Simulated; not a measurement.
Si: Pd on a Si site, symmetric start

The reference is a 16-atom supercell of Si in the diamond structure (space group Fd-3m, No. 227; a = 5.444 Å) at its relaxed geometry.

The change: one Si atom is replaced by Pd, atoms relaxed at fixed cell.

Calculations: plane-wave PAW DFT at the r2SCAN level (unnamed code 500 eV), no SOC. k-mesh 4×4×4 (Γ-centred); smearing 0.01 eV (Fermi–Dirac).

```tsv
quantity	base	changed	shift
pressure	0.0 GPa	-0.4 GPa	-0.4 GPa
energy gained by relaxation	–	0.00 eV	–
largest displacement of a host atom from its site in the perfect cell	–	0.01 Å	–
mean distance from the defect site to its nearest host atoms	2.36 Å	2.36 Å	+0.006 Å
```

The magnetic state is the one reached from the starting moments; the real material's order can differ, and small cells can't hold many antiferromagnetic ones. In so small a cell the defect repeats every few ångströms: this is an ordered compound, not a dilute defect. The mesh was chosen for an insulator and is coarse for the gapless case. The defect started on the symmetric site and kept its symmetry, so it may sit on a saddle. Seeded moments were not kept for Pd on a Si site. The defect cell is spin-polarised and ends with 0.0 μB.
